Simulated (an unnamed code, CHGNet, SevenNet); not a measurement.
# GeS2 (I-42d, No. 122, 6 atoms in the cell; start COD 1528803): properties by level of theory

```tsv
level (code)	equilibrium lattice constant a (Å)	c axis length (Å)
CHGNet 0.3.0	5.518	9.450
SevenNet-0	5.767	9.048
r²SCAN (unnamed code)	5.678	9.018
r²SCAN+rVV10 (unnamed code)	(withheld)	(withheld)
```

### Question
Some entries are withheld; supply them.

### Answer

- r²SCAN+rVV10 (unnamed code), equilibrium lattice constant a (Å): 5.546
- r²SCAN+rVV10 (unnamed code), c axis length (Å): 9.093

Caveats: the relaxation could not lower the start's symmetry, so the cell can be a saddle point above a distorted one (CHGNet 0.3.0, SevenNet-0). The unnamed code's density-functional and Hartree–Fock values are scalar-relativistic unless marked +SOC, with PAW data made under PBE.
